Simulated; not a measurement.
Model: beta-cristobalite SiO2(111) with single silanols, 2x2 cell, lowest Si atoms H-capped and held; cell 10.3 x 10.3 Å at 60°; in-plane lattice constant set by hand; about 7 Å thick over the host's atoms, 24 atoms held. Calculation: PBE-D3(BJ) (plane waves to 420 eV, PAW). k mesh 1 x 1 x 1. The slab states were run without spin polarisation. A thicker slab, a larger cell or a denser mesh can move such energies by a tenth of an eV or more. Energies are static: no zero-point or thermal part. Each state was relaxed from one prepared geometry.

End state of this step: TMB exchanges a ligand with a surface O-H group and alkane forms. Atoms near the product:

```
atom     x (Å)   y (Å)   z (Å)
------  ------  ------  ------
Si(8)    5.077   0.080   7.617
O(21)    3.979   1.178   7.117
O(29)    5.911   5.204   7.515
O(34)    6.540   0.791   7.499
O(50)    7.715   4.242   9.171
H(51)    4.610   2.943  10.120
O(52)    2.511   4.230   9.220
H(53)    1.768   3.861   9.722
O(54)    4.805  -0.390   9.162
H(55)    4.912   0.305   9.830
B(a0)    8.634   4.373  10.190
C(a1)    5.298   2.468  10.828
H(a2)    5.670   3.224  11.529
H(a3)    4.770   1.696  11.404
H(a4)    6.155   2.042  10.294
C(a5)    9.711   3.235  10.358
H(a6)    9.232   2.330  10.768
H(a7)   10.119   2.912   9.388
H(a8)   10.523   3.497  11.052
C(a9)    8.546   5.640  11.113
H(a10)   9.123   6.442  10.615
H(a11)   7.520   6.019  11.219
H(a12)   8.991   5.503  12.107
```

Question: What energy does it take to move CH4 into the gas, one a cell, with the surface relaxed behind it, and what are its closest contacts before it leaves?

Answer: 0.22 eV. Its closest contacts to the rest of the cell: H(a3)...H(55) 2.11 Å, H(a4)...H(55) 2.19 Å, C(a1)...H(55) 2.41 Å.

Here TMB is trimethylboron. The cristobalite slab is an idealised model of a hydroxylated silica surface, not a relaxed bulk phase.
